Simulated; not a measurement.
A bare SnTe wire along [100], square section, 18 atoms a period, stretched and compressed along its axis from its relaxed period of 6.348 Å, atoms relaxed at each length.

Level of theory: PBE (plane waves to 420 eV, PAW). Mesh 1×1×6. No spin polarisation. Periodic along z alone, with about 11 Å of vacuum beside it. An idealised model, cut from the bulk lattice. Symmetry and one short period hold its shape; lower forms weren't sought. Values not marked SOC lack spin–orbit coupling. On relaxing, bonds broke or formed, so the name tells the start alone. Buckling under compression is shut out by symmetry and the short period. Energies are free energies at a Fermi–Dirac width of 0.02 eV, from the unstrained cell.

```
strain (%)  energy (meV a period)  axial force (nN)  PBE gap (eV)
----------  ---------------------  ----------------  ------------
-3.0                         +237             -4.20          0.45
-1.5                            …                 …             …
0.0                             0             -0.02          0.67
+1.5                          +47             +1.53          0.76
+3.0                         +177             +2.82          0.81
+6.0                            …                 …             …
```

Fill in the missing entries.


- -1.5, energy (meV a period): +57
- -1.5, axial force (nN): -1.95
- -1.5, PBE gap (eV): 0.58
- +6.0, energy (meV a period): +630
- +6.0, axial force (nN): +4.66
- +6.0, PBE gap (eV): 0.73
